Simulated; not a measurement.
Starting structure for a constructed model of the (100) surface of rock-salt TiN, a layer of Ti, one atom over each Ti (bottom of the slab: a bare face, its two planes held).

```yaml
crystal:
  lattice:
    - [3.00301, 0.00000, 0.00000]
    - [0.00000, 3.00301, 0.00000]
    - [0.00000, 0.00000, 30.00000]
  atoms:
    - { symbol: N, position: [0.00000, 0.00000, 0.26771] }
    - { symbol: Ti, position: [0.50000, 0.50000, 0.26771] }
    - { symbol: N, position: [0.50000, 0.50000, 0.33849] }
    - { symbol: Ti, position: [0.00000, 0.00000, 0.33849] }
    - { symbol: N, position: [0.00000, 0.00000, 0.40928] }
    - { symbol: Ti, position: [0.50000, 0.50000, 0.40928] }
    - { symbol: N, position: [0.50000, 0.50000, 0.48006] }
    - { symbol: Ti, position: [0.00000, 0.00000, 0.48006] }
    - { symbol: N, position: [0.00000, 0.00000, 0.55084] }
    - { symbol: Ti, position: [0.50000, 0.50000, 0.55084] }
    - { symbol: N, position: [0.50000, 0.50000, 0.62162] }
    - { symbol: Ti, position: [0.00000, 0.00000, 0.62162] }
    - { symbol: Ti, position: [0.00000, 0.00000, 0.73229] }
```

These are PBE (plane waves to 420 eV, PAW) values and carry that method's errors.

Slab: 13 atoms, 13.9 Å thick at the start with caps and adatoms (thin: gaps and levels are the slab's own); k 12x12x1, smearing 0.1 eV, dipole-corrected; 4 atoms held, the rest relaxed; held to the start's symmetry, so lower structures may exist; no spin, no spin-orbit, no U. Held atoms (counted from 1): 1, 2, 3, 4.

Problem. Which atoms move most when this structure relaxes, how far, and what energy is gained?

Solution. the energy falls by 0.026 eV. In PBE it lies 2.25 eV a 1x1 cell over the lowest computed structure of the same composition (a layer of Ti, one atom over each N). Moves over a fifth of the largest (Å, atoms counted from 1):

```csv
atom,Δx,Δy,Δz
Ti13,0.00,0.00,-0.17
N9,0.00,0.00,0.04
```

Path of the relaxation:

```csv
step,E − E_final (eV),largest force component (eV/Å)
1,0.026,0.583
2,0.006,0.316
3,0.000,0.022
4,0.000,0.012
```
